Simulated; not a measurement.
SiC (zinc blende, 3C), cut as sphere centred on a ring, 50 atoms under the ending, 1.00 nm across, dimers on {100} faces, surface ended with hydrogen

These are PBE (plane waves to 420 eV, PAW) values and carry that method's errors.

k-points: zone centre alone; occupations: Fermi-Dirac, 0.020 eV; spin polarisation not allowed. Spin-orbit coupling is left out.

 The relaxation kept the symmetry of its start, so a lower minimum of less symmetry isn't excluded.

Levels round the gap, from the highest filled one. The participation number counts the atoms that a level spreads over, the last column its weight on the outer atoms and the ending.

```json
[
 {"level": "filled, level 109", "E (eV)": "-0.98", "participation number": "39", "weight": "0.56"},
 {"level": "filled, level 110", "E (eV)": "-0.69", "participation number": "37", "weight": "0.53"},
 {"level": "filled, level 111", "E (eV)": "-0.62", "participation number": "34", "weight": "0.88"},
 {"level": "filled, level 112", "E (eV)": "-0.41", "participation number": "56", "weight": "0.81"},
 {"level": "filled, level 113", "E (eV)": "-0.41", "participation number": "56", "weight": "0.81"},
 {"level": "filled, level 114", "E (eV)": "-0.21", "participation number": "53", "weight": "0.82"},
 {"level": "filled, level 115", "E (eV)": "-0.21", "participation number": "53", "weight": "0.82"},
 {"level": "filled, level 116", "E (eV)": "0.00", "participation number": "30", "weight": "0.83"},
 {"level": "empty, level 117", "E (eV)": "2.91", "participation number": "57", "weight": "0.83"},
 {"level": "empty, level 118", "E (eV)": "3.20", "participation number": "61", "weight": "0.66"},
 {"level": "empty, level 119", "E (eV)": "3.20", "participation number": "61", "weight": "0.66"},
 {"level": "empty, level 120", "E (eV)": "3.50", "participation number": "45", "weight": "0.63"},
 {"level": "empty, level 121", "E (eV)": "3.62", "participation number": "67", "weight": "0.76"},
 {"level": "empty, level 122", "E (eV)": "3.62", "participation number": "67", "weight": "0.76"},
 {"level": "empty, level 123", "E (eV)": "3.75", "participation number": "50", "weight": "0.87"},
 {"level": "empty, level 124", "E (eV)": "3.75", "participation number": "50", "weight": "0.87"}
]
```
